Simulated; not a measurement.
Smallest direct gap on the k points sampled of BN (model structure, from the rocksalt type, Fm-3m, No. 225) at several levels of theory

No measured value is used here.

| level (code) | value (eV) |
|---|---|
| LDA | 5.76 |
| PBE | ___ |
| r²SCAN | ___ |
| HSE06 | 7.29 |
| PBE0 | 8.01 |
| r²SCAN0 | 8.47 |
| G0W0@PBEsol | 7.29 ± 0.001 |

Problem. What belongs in the gaps?

Solution. 
- PBE, value (eV): 5.89
- r²SCAN, value (eV): 6.57

Computed values are for a static lattice.  A ± on a computed value is a rough bar: the spread of its extrapolation, a floor set from checks against published values, or a statistical error. Values are at the PBEsol cell. Cutoffs and k meshes differ between the levels. The program's density-functional and Hartree–Fock values are scalar-relativistic unless marked +SOC, with PAW data made under PBE.

A model structure was made by putting elements into a prototype or built by hand; it is no filed structure, need not be a known phase, and can be a saddle point held by its symmetry.
